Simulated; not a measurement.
A 120-atom cell of In on the Ga site in alpha Ga2O3, charge 0, off equilibrium (a step of a relaxation). Calculation: PBE, PAW (plane waves to 420 eV). 2×2×2 Γ-centred k-points, no spin polarisation. The relaxation began from host sites, with small random moves. Other starts of this defect can end lower.

```
120
Lattice="10.116 0.000 0.000 -5.058 8.760 0.000 0.000 0.000 13.623" Properties=species:S:1:pos:R:3 pbc="T T T"
In    -0.003    -0.001     1.892
Ga    -0.001     0.002     4.861
Ga    -0.005     0.002     8.772
Ga    -0.002     0.001    11.649
Ga    -0.010     2.958     0.276
Ga    -0.010     2.933     4.252
Ga    -0.002     2.920     7.126
Ga     0.006     2.921    11.031
Ga     2.556     1.488     2.590
Ga     2.526     1.457     6.507
Ga     2.528     1.462     9.388
Ga     2.528     1.479    13.306
O     -0.827     1.361     3.474
O     -1.762     3.051    10.217
O     -0.769     1.588    12.495
O     -1.541     2.936     5.696
O      1.591     0.034     3.474
O      0.767     1.327    10.216
O      0.760     1.597     5.694
O     -0.768     4.250    12.481
O      1.759     0.136     7.954
O      1.075     1.580     1.092
O      1.536     2.939    12.456
O      0.761     4.251     5.680
O      3.282     0.129     1.139
O      1.760     2.790     7.950
O      3.519    -0.001    10.221
O      1.756     3.060     3.415
O      4.059     1.462     7.951
O      3.315     2.806     1.141
Ga    -2.524     4.374     1.964
Ga    -2.536     4.384     4.855
Ga    -2.531     4.382     8.767
Ga    -2.530     4.371    11.642
Ga    -2.497     7.285     0.279
Ga    -2.517     7.298     4.255
Ga    -2.533     7.304     7.127
Ga    -2.536     7.293    11.034
Ga    -0.004     5.840     2.575
Ga    -0.004     5.841     6.510
Ga    -0.002     5.843     9.387
Ga    -0.003     5.840    13.312
O     -3.293     5.706     3.417
O     -4.295     7.433    10.216
O     -3.288     5.959    12.457
O     -4.059     7.303     5.695
O     -1.000     4.386     3.406
O     -1.764     5.706    10.208
O     -1.764     5.973     5.681
O     -3.304     8.631    12.496
O     -0.768     4.514     7.947
O     -1.527     5.825     1.129
O     -1.001     7.296    12.482
O     -1.748     8.626     5.698
O      0.768     4.529     1.128
O     -0.770     7.168     7.950
O      0.993     4.385    10.210
O     -0.765     7.430     3.407
O      1.528     5.841     7.951
O      0.745     7.164     1.128
Ga     5.047    -0.005     1.961
Ga     5.061    -0.002     4.853
Ga     5.056     0.002     8.769
Ga     5.045     0.003    11.644
Ga     5.055     2.918     0.307
Ga     5.055     2.917     4.253
Ga     5.056     2.921     7.126
Ga     5.053     2.920    11.040
Ga     7.544     1.471     2.590
Ga     7.587     1.461     6.504
Ga     7.582     1.462     9.384
Ga     7.566     1.453    13.305
O      4.301     1.329     3.413
O      3.296     3.057    10.211
O      4.284     1.596    12.481
O      3.519     2.916     5.681
O      6.583    -0.009     3.414
O      5.817     1.332    10.207
O      5.825     1.593     5.680
O      4.292     4.250    12.482
O      6.817     0.133     7.948
O      6.021     1.468     1.143
O      6.588     2.916    12.481
O      5.818     4.248     5.684
O      8.205     0.142     1.091
O      6.817     2.788     7.949
O      8.583     0.005    10.214
O      6.810     3.061     3.417
O      9.116     1.463     7.952
O      8.358     2.779     1.143
Ga     2.525     4.385     1.964
Ga     2.522     4.376     4.855
Ga     2.526     4.381     8.770
Ga     2.532     4.388    11.646
Ga     2.495     7.274     0.280
Ga     2.519     7.286     4.253
Ga     2.527     7.300     7.127
Ga     2.523     7.312    11.033
Ga     5.062     5.797     2.589
Ga     5.052     5.842     6.507
Ga     5.054     5.840     9.387
Ga     5.068     5.828    13.305
O      1.756     5.705     3.407
O      0.760     7.434    10.209
O      1.755     5.976    12.481
O      0.994     7.298     5.681
O      4.054     4.365     3.416
O      3.291     5.714    10.218
O      3.282     5.958     5.700
O      1.741     8.626    12.454
O      4.290     4.513     7.952
O      3.525     5.847     1.141
O      4.061     7.305    12.494
O      3.294     8.623     5.693
O      5.829     4.478     1.146
O      4.289     7.167     7.953
O      6.050     4.377    10.211
O      4.290     7.362     3.476
O      6.588     5.841     7.950
O      5.882     7.035     1.090
```

Task: Which atoms (counted from 1) feel the largest forces, and how much energy is released by the end of this relaxation?

Result: 
| atom | Fx | Fy | Fz | size (eV/Å) |
|---|---|---|---|---|
| O118 | 0.06 | 0.15 | -0.10 | 0.19 |
| O17 | -0.17 | -0.02 | -0.09 | 0.19 |
| O13 | 0.08 | -0.13 | -0.10 | 0.18 |
| In1 | -0.01 | 0.00 | 0.16 | 0.16 |
Relaxation lowers the energy by 0.010 eV.
